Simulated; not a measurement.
# What uniaxial strain ε_yy = −0.80 % does to Yb

Base system: Yb in the fcc (Cu type) structure (space group Fm-3m, No. 225; a = 5.067 Å; relaxed with 0.1 eV smearing). Axes: x, y, z lie along the cube axes.

Now apply this change: uniaxial strain ε_yy = −0.80 %, all other strain components held at zero; the atoms relax in the strained cell.

Computed with PBEsol (plane waves to 420 eV, PAW, no spin-orbit coupling), earlier PAW set. Settings: 22×22×22 k-points, 0.1 eV Fermi–Dirac smearing.

- Volume per atom: 32.27 Å³ (base 32.53 Å³)
- Space group: I4/mmm (No. 139) (base Fm-3m (No. 225))
- Shortest interatomic distance: 3.569 Å (base 3.583 Å)
- Energy relative to the base (free energy F): +0.2 meV/atom
- Pressure (mean of the normal stresses, compression positive): 0.2 GPa (base 0.0 GPa)
- Band gap: zero (base zero)
- Stress (xx, yy, zz, yz, xz, xy; compression positive): (0.2, 0.2, 0.2, 0.0, 0.0, 0.0) GPa

The state of the 4f shell was not checked for lower solutions. No phonon test of stability was made. Seeded moments were not kept for the base. All final runs are without spin polarisation.

The program is a code for electronic structure.
